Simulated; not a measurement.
This concerns the energy of one form of CsSnI3 over another. The value is E(A) − E(B), in meV per atom.

A: CsSnI3 (Pnma), 20 atoms in the cell, k-point mesh 4×4×3 on the run's own vectors.
```
CELL_PARAMETERS angstrom
      0.00000     0.00000     8.68235
      8.94601     0.00000     0.00000
      0.00000    12.53928     0.00000
ATOMIC_POSITIONS crystal
  Cs 0.51877 0.43991 0.25000
  Cs 0.48123 0.56009 0.75000
  Cs 0.01877 0.06009 0.75000
  Cs 0.98123 0.93991 0.25000
  Sn 0.50000 0.00000 0.50000
  Sn 0.00000 0.50000 0.50000
  Sn 0.00000 0.50000 0.00000
  Sn 0.50000 0.00000 0.00000
  I  0.56726 0.99420 0.75000
  I  0.43274 0.00580 0.25000
  I  0.06726 0.50580 0.25000
  I  0.93274 0.49420 0.75000
  I  0.79511 0.20704 0.03255
  I  0.20489 0.79296 0.96745
  I  0.29511 0.29296 0.96745
  I  0.70489 0.70704 0.03255
  I  0.70489 0.70704 0.46745
  I  0.29511 0.29296 0.53255
  I  0.20489 0.79296 0.53255
  I  0.79511 0.20704 0.46745
```

B: CsSnI3 (cubic perovskite, Pm-3m), 5 atoms in the cell, k-point mesh 6×6×6 on the run's own vectors.
```yaml
crystal:
  lattice:
    - [6.28623, 0.00000, 0.00000]
    - [0.00000, 6.28623, 0.00000]
    - [0.00000, 0.00000, 6.28623]
  atoms:
    - { symbol: Cs, position: [0.50000, 0.50000, 0.50000] }
    - { symbol: Sn, position: [0.00000, 0.00000, 0.00000] }
    - { symbol: I, position: [0.50000, 0.00000, 0.00000] }
    - { symbol: I, position: [0.00000, 0.50000, 0.00000] }
    - { symbol: I, position: [0.00000, 0.00000, 0.50000] }
```

Plane-wave PAW calculations with the program, its default PAW set, cutoff 420 eV, 500 eV for r2SCAN. The structures are at rest with PBE; other levels are single points on them. HSE06 runs on coarser k-point meshes, mended by the PBE difference between the two meshes. Neutral cells; Fermi-Dirac smearing of at most 0.05 eV in the solids, energies taken to zero width. The lattices are those relaxed with PBE, so at other levels the solids can be strained, which adds to the spread. Larger cells are relaxed from a start prepared with the learned potential CHGNet, on a coarser mesh till forces fall under 0.03 eV/Å, which some starts already meet. A dispersion term (D3(BJ), or D4 for r2SCAN) was computed beside these levels and is taken off wherever the name lacks it. No zero-point or thermal terms. The structures are the rest points that the relaxations reached, not proven lowest. Spin-orbit coupling is left out.

Question: Give the value at the level r2SCAN.

Answer: -10 meV/atom for A less B, so CsSnI3 (Pnma) (A) lies lower.

Question: What do the other levels give, and how wide is the spread?

Answer: 
| Method | value (meV/atom) | less r2SCAN |
|---|---|---|
| HSE06 | -9 | 1 |

The levels span only 1 meV/atom, too little to tell them apart.
